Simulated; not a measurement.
## Report: wurtzite CdS (P6_3mc), biaxial stress in the basal plane

Cell and atoms are relaxed with PBEsol to each stress (compression positive); bands and masses by PBE with spin-orbit coupling, rigid bands (plane waves, PAW). Strains are changes of length against the unloaded cell.

```
CELL_PARAMETERS angstrom
      4.12381     0.00000     0.00000
     -2.06191     3.57133     0.00000
      0.00000     0.00000     6.71000
ATOMIC_POSITIONS crystal
  Cd 0.33333 0.66667 0.99925
  Cd 0.66667 0.33333 0.49925
  S  0.33333 0.66667 0.37575
  S  0.66667 0.33333 0.87575
```

| stress (GPa) | strain c (%) | strain basal x (%) | gap (eV) | mₑ* c | mₑ* basal x | mₕ* c | mₕ* basal x |
|---|---|---|---|---|---|---|---|
| -3.20 | -3.50 | 3.62 | 1.106 | 0.140 | 0.140 | 0.46 | 1.63 |
| -2.40 | -2.55 | 2.65 | 1.147 | 0.141 | 0.143 | 0.51 | 1.61 |
| -1.60 | -1.65 | 1.73 | 1.186 | 0.141 | 0.145 | 0.72 | 1.55 |
| -0.80 | -0.81 | 0.85 | 1.222 | 0.140 | 0.147 | 1.23 | 1.37 |
| 0 | 0 | 0 | 1.222 | 0.139 | 0.150 | 1.53 | 1.19 |
| 0.80 | 0.79 | -0.83 | 1.208 | 0.136 | 0.152 | 1.63 | 1.08 |
| 1.60 | 1.56 | -1.64 | 1.186 | 0.134 | 0.154 | 1.65 | 1.04 |
| 2.40 | 2.31 | -2.44 | 1.158 | 0.130 | 0.156 | 1.64 | 1.03 |

c is the normal of the loaded plane; basal y strains as basal x. Masses are conductivity masses at 300 K in electron masses.

**Question.** From the two loads next to zero, find the biaxial modulus and the ratio of out-of-plane to in-plane strain.

**Answer.** Between -0.80 and 0.80 GPa the strain along basal x changes by -1.68 % and that along c by 1.60 %. The modulus is 1.60/0.0168 = 95 GPa and the ratio of the strains -0.95 (PBEsol, atoms relaxed).

**Question.** How fast does the gap move on either side of zero load?

**Answer.** Under tension, (1.147 − 1.222) eV over -2.40 GPa = 31 meV/GPa, or about -2.8 eV per unit strain; under compression, (1.158 − 1.222) eV over 2.40 GPa = -27 meV/GPa, or about 2.6 eV per unit strain. The two slopes part by 58 meV/GPa; gaps are resolved to about 0.01 eV, which allows 8 meV/GPa, so they differ, even in sign: the gap has a turning point near zero load.

**Question.** Take the carrier density and the relaxation time as fixed, so that ρ ∝ m*. What gauge factor (Δρ/ρ)/ε follows for current along basal x at the loads next to zero?

**Answer.** holes at -0.80 GPa: (1.37/1.19 − 1)/0.0085 ≈ 18. These are means over a finite load; the small-strain gauge factor differs, most where the load has already emptied the upper valleys or bands. Carriers and loads whose mass moves by under 12 % aren't resolved and aren't listed. The change of shape, which adds a term of order 1 to 2, and that of the scattering between valleys or bands are left out.

Masses are those of dilute carriers in rigid bands with one relaxation time, without polarons. Third decimals of gaps are kept for the arithmetic. Every relaxation keeps the wurtzite phase (space group P6_3mc under this load), so a transition, a distortion that breaks the symmetry or fracture can't show.
